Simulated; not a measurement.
Response to strain in GaP

Take GaP in the zinc blende structure (space group F-43m, No. 216) as the base.

```xyz
2
Lattice="0.0000 2.7257 2.7257 2.7257 0.0000 2.7257 2.7257 2.7257 0.0000" Properties=species:S:1:pos:R:3 pbc="T T T"
Ga     0.0000     0.0000     0.0000
P      1.3628     1.3628     1.3628
```

Cartesian axes are those of the cell as printed.

Strains are applied to the cell and any free atomic positions relax; under biaxial strain the out-of-plane vector relaxes too.

Calculations: r2SCAN, PAW, 500 eV (scalar-relativistic without spin-orbit coupling).

Candidates:
(a) biaxial strain −0.83 %, plane normal [111], relaxed out of plane
(b) biaxial strain −1.25 %, plane normal [111], relaxed out of plane
(c) biaxial strain −1.67 %, plane normal [111], relaxed out of plane
(d) biaxial strain −2.08 %, plane normal [111], relaxed out of plane
(e) biaxial strain −2.50 %, plane normal [111], relaxed out of plane

Q: Order them by out-of-plane strain, highest first.

A: (e) biaxial strain −2.50 %, plane normal [111], relaxed out of plane (+1.11 %), (d) biaxial strain −2.08 %, plane normal [111], relaxed out of plane (+0.92 %), (c) biaxial strain −1.67 %, plane normal [111], relaxed out of plane (+0.73 %), (b) biaxial strain −1.25 %, plane normal [111], relaxed out of plane (+0.54 %), (a) biaxial strain −0.83 %, plane normal [111], relaxed out of plane (+0.36 %)

No phonon test of stability was made.
